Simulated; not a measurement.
Si on the Al site in fcc Al (start: the Al site; 108-site cell, 4×4×4 shifted sampling), host crystal and elements as references (Δμ(Al) = 0.00 eV, Δμ(Si) = 0.00 eV; Si taken from its element, since no compound that bounds it was computed at this level; only phases computed here count, gases as isolated molecules at 0 K). Method: PBE, PAW (plane waves to 420 eV). In charge state 0 (not spin-polarised) the formation energy is 0.43 eV. The crystal has 6.06 × 10^22 Al sites per cm³.

Problem. Estimate the equilibrium concentration at 1300 K in the dilute limit, leaving out vibrational entropy and degeneracy. Aluminium is molten at this temperature, so treat the fcc solid as hypothetical.

Solution. kT = 0.1120 eV; c = N exp(−E_f / kT) = 6.06 × 10^22 × exp(−3.8) ≈ 1 × 10^21 cm^-3. An error of 0.2 eV in E_f moves this by a factor of 6.
